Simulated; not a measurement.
Functionals compared on NH3 on the (100) surface of silicon (2x1 dimers with OH on every atom; a constructed slab, bottom: dihydride, held), one in a cell of 60 Å², started at the site 'top H #2', in the program (plane waves, PAW). The structure was relaxed with PBE; the other rows are single points on it, each with its references at the same level. Cutoff 420 eV (500 eV for r2SCAN). HSE06 used the coarser mesh 2x2x1.

Model: 52-atom slab, 12.6 Å thick at the start with caps and adatoms under the adsorbate (thin: gaps and levels are the slab's own), 3x3x1 mesh, Fermi-Dirac 0.01 eV, dipole correction, 24 atoms held, the rest relaxed; symmetry of the start imposed; no spin, no spin-orbit, no U, no dispersion correction. At the end no host atom lies within bonding distance. In PBE it is, or lies within 0.03 eV of, the lowest of the starts that converged. These notes are the PBE run's. Adsorption energies are against NH3(g). A negative adsorption energy means that the adsorbate is more stable on the surface than in its reference.

```
functional  adsorption energy (eV)  rough cost of the single point
----------  ----------------------  ------------------------------
PBE                          -0.59                               –
RPBE                           ___   around 3 core-minutes (rough)
r2SCAN                       -0.59   around 5 core-minutes (rough)
HSE06                        -0.55  around 60 core-minutes (rough)
```

### Question
Some entries are withheld; supply them.

### Answer

- RPBE, adsorption energy (eV): -0.38

The program is a quantum-chemistry and plane-wave code.
